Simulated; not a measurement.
# AlAs with two functionals

The reference is AlAs in the wurtzite structure (space group P6_3mc, No. 186; a = 4.041 Å, c = 6.644 Å; a model cell, its experimental status unchecked).

(Cell as relaxed with PBE.)

Levels (PAW): PBE (420 eV, without spin-orbit coupling); PBEsol (420 eV, no SOC).

Each level relaxes its own structure.

```tsv
quantity	PBE	PBEsol
volume per atom	23.49 Å³	?
lattice parameter a	4.041 Å	?
lattice parameter c	6.644 Å	?
band gap	1.70 eV	?
gap character	direct at Γ	?
```

Question: Given the PBE results, estimate those of PBEsol.

Answer: 
- volume per atom, PBEsol: 22.84 Å³
- lattice parameter a, PBEsol: 4.003 Å
- lattice parameter c, PBEsol: 6.581 Å
- band gap, PBEsol: 1.64 eV
- gap character, PBEsol: indirect, Γ → L–M (20 % along)

PBE's volume per atom lies 0.658 Å³ above PBEsol's (2.9 %); PBE's lattice parameter a lies 0.038 Å above PBEsol's (0.9 %); PBE's lattice parameter c lies 0.063 Å above PBEsol's (1.0 %); PBE's band gap lies 0.06 eV above PBEsol's; they disagree on the gap character. Neither level is exact; PBEsol is the comparison here, not a measurement.

Whether these cells are dynamically stable was not tested. This is not the structure that AlAs has at room temperature and ambient pressure.
